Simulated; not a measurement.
Subject: the formation energy of V_Cd in Cd (hcp, P6₃/mmc). Reaction: 35 Cd (hcp) → cell A.

Cell A: a supercell of 36 sites of Cd (hcp, P6₃/mmc) with one empty Cd site amid 12 Cd; spin state with PBE: run without spin, k-point mesh 5×5×3.
```yaml
crystal:
  lattice:
    - [9.07001, 0.00000, 0.00000]
    - [-4.53501, 7.85486, 0.00000]
    - [0.00000, 0.00000, 11.58487]
  atoms:
    - { symbol: Cd, position: [0.10978, 0.21957, 0.23381] }
    - { symbol: Cd, position: [0.00000, 0.00000, 0.50000] }
    - { symbol: Cd, position: [0.10978, 0.21957, 0.76619] }
    - { symbol: Cd, position: [0.00101, 0.32766, 0.00000] }
    - { symbol: Cd, position: [0.11070, 0.55535, 0.25292] }
    - { symbol: Cd, position: [0.99994, 0.33126, 0.50000] }
    - { symbol: Cd, position: [0.11070, 0.55535, 0.74708] }
    - { symbol: Cd, position: [0.00101, 0.67335, 0.00000] }
    - { symbol: Cd, position: [0.10978, 0.89022, 0.23381] }
    - { symbol: Cd, position: [0.99994, 0.66869, 0.50000] }
    - { symbol: Cd, position: [0.10978, 0.89022, 0.76619] }
    - { symbol: Cd, position: [0.32665, 0.99899, 0.00000] }
    - { symbol: Cd, position: [0.44229, 0.22115, 0.24865] }
    - { symbol: Cd, position: [0.33131, 0.00006, 0.50000] }
    - { symbol: Cd, position: [0.44229, 0.22115, 0.75135] }
    - { symbol: Cd, position: [0.32665, 0.32766, 0.00000] }
    - { symbol: Cd, position: [0.44465, 0.55535, 0.25292] }
    - { symbol: Cd, position: [0.33131, 0.33126, 0.50000] }
    - { symbol: Cd, position: [0.44465, 0.55535, 0.74708] }
    - { symbol: Cd, position: [0.33333, 0.66667, 0.00000] }
    - { symbol: Cd, position: [0.44465, 0.88930, 0.25292] }
    - { symbol: Cd, position: [0.33333, 0.66667, 0.50000] }
    - { symbol: Cd, position: [0.44465, 0.88930, 0.74708] }
    - { symbol: Cd, position: [0.67234, 0.99899, 0.00000] }
    - { symbol: Cd, position: [0.77885, 0.22115, 0.24865] }
    - { symbol: Cd, position: [0.66874, 0.00006, 0.50000] }
    - { symbol: Cd, position: [0.77885, 0.22115, 0.75135] }
    - { symbol: Cd, position: [0.66667, 0.33333, 0.00000] }
    - { symbol: Cd, position: [0.77885, 0.55771, 0.24865] }
    - { symbol: Cd, position: [0.66667, 0.33333, 0.50000] }
    - { symbol: Cd, position: [0.77885, 0.55771, 0.75135] }
    - { symbol: Cd, position: [0.67234, 0.67335, 0.00000] }
    - { symbol: Cd, position: [0.78043, 0.89022, 0.23381] }
    - { symbol: Cd, position: [0.66874, 0.66869, 0.50000] }
    - { symbol: Cd, position: [0.78043, 0.89022, 0.76619] }
```

Reference: Cd (hcp, P6₃/mmc), 36 atoms in the cell, the relaxed perfect crystal repeated, atoms not moved again, k-point mesh 5×5×3 on the run's own vectors.

Computed with an electronic-structure code (plane waves, PAW), the program's default PAW set, cutoff 500 eV. The structures are at rest with PBE, within the held lattices; other levels are single points on them. Neutral cells; Fermi-Dirac smearing of at most 0.10 eV in the solids, energies taken to zero width. The lattices are those relaxed with PBE, so at other levels the solids can be strained. Larger cells are relaxed from a start prepared with the learned potential CHGNet, on a coarser mesh till forces fall under 0.03 eV/Å, which some starts already meet. A dispersion term (D3(BJ), or D4 for r2SCAN) was computed beside these levels and is taken off wherever the name lacks it. The PAW files were made for PBE and serve at the other functionals too. Space groups of crystals are read within 0.01 Å. No zero-point or thermal terms. Cells are local rest points, mostly with their start's symmetry. No correction for cell size. Mesh and cell size may move defect energies by 0.1 eV or more. Cell A has symmetry P-6m2 within 0.02 Å and got no random move, so less symmetric positions, which may lie lower, weren't tried.

Problem. What value does r2SCAN give?

Solution. 0.52 eV, for 35 Cd (hcp) → cell A.

The program is a first-principles code.
